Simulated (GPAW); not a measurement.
Input and output of a self-consistent single point for ZnS (P6_3mc, 8 atoms in the cell) (GPAW).

Method: LDA (Perdew-Wang 92), GPAW PAW datasets LDA (gpaw-data 1.0.1) (plane waves; GPAW 25.7.0).

```
CELL_PARAMETERS angstrom
      3.80895     0.00000     0.00000
     -1.90447     3.29865     0.00000
      0.00000     0.00000    12.45260
ATOMIC_POSITIONS crystal
  Zn 0.66667 0.33333 0.74993
  Zn 0.33333 0.66667 0.24993
  Zn 0.00000 0.00000 0.50000
  Zn 0.00000 0.00000 0.00000
  S  0.66667 0.33333 0.93773
  S  0.33333 0.66667 0.43773
  S  0.00000 0.00000 0.68734
  S  0.00000 0.00000 0.18734
```

Reference input (self-consistent single point, DFT PBE, plane waves, GPAW PAW datasets PBE (gpaw-data 1.0.1)): mode = pw; ecut = 800 eV; xc = PBE; kpts = 7 7 2; mesh shift (steps) = 0 0 0; occupations.name = fixed-uniform; nbands = -6; convergence.forces = 0.001 eV/Å; convergence.bands = -4; symmetry.symmorphic = false; symmetry.tolerance = 0.0005; maxiter = 120. This run's input differs from it in these lines:

```diff
@@ -19,3 +19,3 @@
 calc = GPAW(mode=PW(800),
-            xc='PBE',
+            xc='LDA',
             kpts={'size': (7, 7, 2), 'gamma': True},
```

Its files differ too (potentials: GPAW PAW datasets LDA (gpaw-data 1.0.1)).

Output, abridged:

```
     iter     time        total  log10-change:
                         energy   eigst   dens  force
iter:   1 --:--:--   -33.579527   +0.88
iter:   2 --:--:--   -33.894724   +0.49  -1.20
iter:   3 --:--:--   -33.367450   -0.18  -1.23
iter:   4 --:--:--   -33.180033   -1.09  -1.41
iter:   5 --:--:--   -33.144803   -1.67  -1.59
iter:   6 --:--:--   -33.147507c  -2.23  -2.64
iter:   7 --:--:--   -33.149680c  -2.60  -2.68
iter:   8 --:--:--   -33.146947c  -2.97  -2.58
iter:   9 --:--:--   -33.146928c  -3.50  -3.13
iter:  10 --:--:--   -33.146780c  -3.86  -3.14
iter:  11 --:--:--   -33.146746c  -4.11  -3.21
iter:  12 --:--:--   -33.146760c  -4.55  -3.30
iter:  13 --:--:--   -33.146726c  -4.94  -3.81
iter:  14 --:--:--   -33.146732c  -4.91  -3.89
iter:  15 --:--:--   -33.146727c  -5.51  -4.08c
iter:  16 --:--:--   -33.146712c  -5.63  -4.10c
iter:  17 --:--:--   -33.146715c  -6.20  -4.23c
iter:  18 --:--:--   -33.146727c  -6.16  -4.27c
iter:  19 --:--:--   -33.146713c  -6.23  -4.21c
iter:  20 --:--:--   -33.146712c  -6.78  -4.40c
iter:  21 --:--:--   -33.146712c  -7.31  -4.51c
iter:  22 --:--:--   -33.146712c  -7.80c -4.57c
iter:  23 --:--:--   -33.146713c  -7.27  -4.61c
iter:  24 --:--:--   -33.146711c  -6.87  -4.70c
iter:  25 --:--:--   -33.146711c  -7.43c -5.28c -3.01c
Converged after 25 iterations.

Dipole moment: (0.000000, -0.000000, 7.092744) |e|*Ang

Energy contributions relative to reference atoms: (reference = -238449.942589)

Kinetic:        +32.225839
Potential:      -27.240707
External:        +0.000000
XC:             -38.370275
Entropy (-ST):   +0.000000
Local:           +0.238433
SIC:             +0.000000
--------------------------
Free energy:    -33.146711
Extrapolated:   -33.146711

Showing only first 2 kpts
 Kpt  Band  Eigenvalues  Occupancy
  0    34      3.57476    2.00000
  0    35      3.57477    2.00000
  0    36      5.50666    0.00000
  0    37      6.55898    0.00000

  1    34      3.42556    2.00000
  1    35      3.42556    2.00000
  1    36      6.39321    0.00000
  1    37      6.39321    0.00000

Fermi level: 4.54072

Gap: 1.932 eV
Transition (v -> c):
   [... lines left out ...]
  2 Zn    0.00000    0.00000    0.00947
  3 Zn    0.00000    0.00000    0.00947
  4 S     0.00000    0.00000   -0.00620
  5 S    -0.00000   -0.00000   -0.00620
  6 S    -0.00000    0.00000   -0.00700
  7 S    -0.00000   -0.00000   -0.00700

Stress tensor:
     0.026938     0.000000     0.000000
     0.000000     0.026938     0.000000
     0.000000     0.000000     0.026448
Stress (GPa, Voigt): [4.316  4.316  4.2374 0.     0.     0.    ]
```

The run converged in 25 iterations. GPAW prints stress with tension positive. Against the reference run the pressure goes from 2.37 to -4.29 GPa, the largest force goes from 0.014 to 0.009 eV/Å and the gap on the mesh goes from 2.179 to 1.932 eV.

The starting cell comes from a database of computed structures (which also holds hypothetical and non-ambient phases and stackings), without a prior relaxation at this level. With a pressure of about -4 GPa the cell is away from its equilibrium volume at this level.

Cost on one core of a shared machine: roughly 2 min.
